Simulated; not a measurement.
# By hand: formation energy of Ba3LaB24 (Im-3m) from the elements

Subject: the formation energy of Ba3LaB24 (Im-3m) from the elements. Reaction: La (P6₃/mmc) + 24 B (R-3m) + 3 Ba (bcc) → Ba3LaB24 (Im-3m). A negative value means that the right-hand side lies lower. The value is per atom of the solid.

Ba3LaB24 (Im-3m), 28 atoms in the cell; this is a structure built by hand that this text hasn't matched to a measured one. Conventional cell: a = b = c = 8.4694 Å, α = β = γ = 90.00°.

The program with PAW potentials; structures come from PBE relaxations, nuclei static, no net charge. The program runs with its PAW set soft_1. Other levels take these structures. The lattices are those relaxed with PBE, so at other levels the solids can be strained, which adds to the spread. Larger cells are relaxed from a start prepared with the learned potential CHGNet, on a coarser mesh till forces fall under 0.03 eV/Å, which some starts already meet. A dispersion term (D3(BJ), or D4 for r2SCAN) was computed beside these levels and is taken off wherever the name lacks it. Spin-orbit coupling is left out.

Total energies of the cells in eV, at zero smearing width. They compare only within one column; the weights balance every element.

```tsv
cell	atoms	weight	r2SCAN	LDA
Ba3LaB24 (Im-3m)	28	+4	-27930.97749	-27023.32413
La (P6₃/mmc)	4	−1	-25059.48582	-24305.02351
B (R-3m)	12	−8	-1878.64557	-1797.21912
Ba (bcc)	1	−12	-5964.59306	-5779.66025
```

r2SCAN: 4 × (-27930.97749) − (-25059.48582) − 8 × (-1878.64557) − 12 × (-5964.59306) = -60.143 eV; dividing by 112 atoms gives -0.54 eV/atom.

LDA: 4 × (-27023.32413) − (-24305.02351) − 8 × (-1797.21912) − 12 × (-5779.66025) = -54.597 eV; dividing by 112 atoms gives -0.49 eV/atom.

What follows from the r2SCAN value: A formula unit of Ba3LaB24 has 28 atoms, so it forms with -0.5370 × 28 = -15.036 eV, or -1450.7 kJ/mol at 96.485 kJ/mol per eV.
